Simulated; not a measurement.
Start of a relaxation of a Cl-capped Ge nanowire along [110], 8 atoms a period besides the caps:

```
CELL_PARAMETERS angstrom
     19.00000     0.00000     0.00000
      0.00000    21.00000     0.00000
      0.00000     0.00000     4.07294
ATOMIC_POSITIONS crystal
  Ge 0.39282 0.46571 0.00000
  Ge 0.39282 0.53429 0.50000
  Ge 0.50000 0.32857 0.50000
  Ge 0.50000 0.39714 0.00000
  Ge 0.50000 0.60286 0.50000
  Ge 0.50000 0.67143 0.00000
  Ge 0.60718 0.46571 0.00000
  Ge 0.60718 0.53429 0.50000
  Cl 0.29770 0.40486 0.00000
  Cl 0.29770 0.59514 0.50000
  Cl 0.40488 0.26772 0.50000
  Cl 0.59512 0.26772 0.50000
  Cl 0.40488 0.73228 0.00000
  Cl 0.59512 0.73228 0.00000
  Cl 0.70230 0.40486 0.00000
  Cl 0.70230 0.59514 0.50000
```

Calculation: PBE (plane waves to 420 eV, PAW). Mesh 1×1×8. No spin polarisation. Isolated but for its images some 11 Å away. An idealised model, cut from the bulk lattice. Values not marked SOC lack spin–orbit coupling. Fermi–Dirac width 0.02 eV. Atoms and the period are free.

Problem. What does it relax into, and how much energy is released?

Solution. The free energy falls by 0.171 eV a period.

```
CELL_PARAMETERS angstrom
     19.00000     0.00000     0.00000
      0.00000    21.00000     0.00000
      0.00000     0.00000     4.16785
ATOMIC_POSITIONS crystal
  Ge 0.39520 0.46659 0.00000
  Ge 0.39520 0.53341 0.50000
  Ge 0.50000 0.32872 0.50000
  Ge 0.50000 0.39471 0.00000
  Ge 0.50000 0.60529 0.50000
  Ge 0.50000 0.67128 0.00000
  Ge 0.60480 0.46659 0.00000
  Ge 0.60480 0.53341 0.50000
  Cl 0.29933 0.40999 0.00000
  Cl 0.29933 0.59001 0.50000
  Cl 0.40792 0.26778 0.50000
  Cl 0.59208 0.26778 0.50000
  Cl 0.40792 0.73222 0.00000
  Cl 0.59208 0.73222 0.00000
  Cl 0.70067 0.40999 0.00000
  Cl 0.70067 0.59001 0.50000
```
